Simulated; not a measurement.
Take SrTiO3 in the cubic perovskite structure (space group Pm-3m, No. 221) as the base.

```
CELL_PARAMETERS angstrom
      3.93642     0.00000     0.00000
      0.00000     3.93642     0.00000
      0.00000     0.00000     3.93642
ATOMIC_POSITIONS crystal
  Sr 0.00000 0.00000 0.00000
  Ti 0.50000 0.50000 0.50000
  O  0.50000 0.00000 0.50000
  O  0.00000 0.50000 0.50000
  O  0.50000 0.50000 0.00000
```

Cartesian axes are those of the cell as printed.

Computed with PBE/PAW, without spin-orbit coupling.

Strains are applied to the cell and any free atomic positions relax.

One change was made to it. Results:

The pressure (mean of the normal stresses, compression positive) grows by 4.53 GPa (0.01 GPa → 4.54 GPa); the band gap is nearly the same (1.84 eV against 1.85 eV); the smallest direct gap shrinks by 0.01 eV, from 2.20 eV to 2.19 eV; the energy rises by 7.5 meV/atom.

**Question.** Which of these changes matches the shifts?
A. uniaxial strain ε_zz = −3.00 %
B. uniaxial strain ε_zz = −0.60 %
C. uniaxial strain ε_zz = −1.80 %
D. uniaxial strain ε_zz = −2.40 %

**Answer.** D, uniaxial strain ε_zz = −2.40 %. For comparison, the energy relative to the base in the other runs: uniaxial strain ε_zz = −1.80 % gives +4.1 meV/atom; uniaxial strain ε_zz = −3.00 % gives +12 meV/atom; uniaxial strain ε_zz = −0.60 % gives +0.4 meV/atom.

Whether these cells are dynamically stable was not tested. All final runs are without spin polarisation. Many cubic perovskites are stable only at high temperature; tilts and polar distortions were not tested.
